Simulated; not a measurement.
# GaP (zinc blende type) under epitaxial strain on (111)

In-plane vectors held, the normal and the atoms relaxed at PBE; strains carry about 0.1 % of mesh error. Materials are held in the type named, stable or not.

Values marked by level come from PBE (plane waves to 420 eV, PAW); r2SCAN (plane waves to 500 eV, PAW); PBE with spin-orbit coupling (plane waves to 420 eV, PAW); HSE06 (plane waves to 420 eV, PAW); HSE06 with spin-orbit coupling (plane waves to 420 eV, PAW). Geometries and values that name no level are of the first. Values not marked SOC have no spin–orbit coupling; PBE gaps are too small against experiment. HSE06 ran on meshes of its own (6×6×2); its edges and gaps are taken over the mesh and over extra points off it, mostly where PBE has its edges.

```tsv
in-plane lattice of	strain a1 (%)	strain a2 (%)	strain along the normal (%)	PBE gap (eV)	HSE06 gap (eV)	HSE06+SOC gap (eV)
Si	-0.66	-0.66	+0.26	1.56	2.30	2.27
AlP	+0.04	+0.04	-0.02	1.57	2.35	2.32
AlAs	+4.04	+4.04	-1.53	0.74	1.48	1.47
GaAs	+4.36	+4.36	-1.65	0.69	1.42	1.41
InP	+8.24	+8.24	-2.85	0.22	0.87	0.86
```
